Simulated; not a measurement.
## HgTe: tensor shear ε_xz = +0.80 %

The parent structure is HgTe in the zinc blende structure (space group F-43m, No. 216; a = 6.651 Å). Axes: x, y, z lie along the cube axes.

One thing is altered: tensor shear ε_xz = +0.80 % (engineering shear γ = 0.0160); the atoms relax in the strained cell.

The values are results of PBE, PAW, 420 eV (spin-orbit coupling left out), not measurements. Γ-centred 9×9×9 mesh, Fermi–Dirac width 0.05 eV.

The volume per atom stays essentially unchanged (36.78 Å³ against 36.77 Å³) and the space group changes from F-43m (No. 216) to Imm2 (No. 44). The shortest interatomic distance falls by 0.003 Å (2.880 Å → 2.877 Å) and the energy goes up by 0.6 meV/atom. The pressure (mean of the normal stresses, compression positive) stays 0.0 GPa and the band gap stays zero. The valley order (the lowest conduction-band minima on the path, energy above the VBM, named in the base's zone) amounts to Γ 0.01 eV; L along [11-1] 0.63 eV; L along [1-11] 0.74 eV and the largest internal atomic displacement comes out as 0.010 Å. The stress (xx, yy, zz, yz, xz, xy; compression positive) comes out as (0.0, 0.0, 0.0, 0.0, -0.3, 0.0) GPa (rough).

Without a gap, meshes like the base's 9×9×9 leave anisotropic stresses uncertain by several tenths of a GPa, and small strain energies with them. With Hg and Te present, leaving out spin-orbit coupling can change the band edges. No phonon test of stability was made. All final runs are without spin polarisation. Gaps under 0.05 eV, about the width of the smearing, are given as zero. A zero or small gap of HgTe can be the functional's error rather than a property of the material.
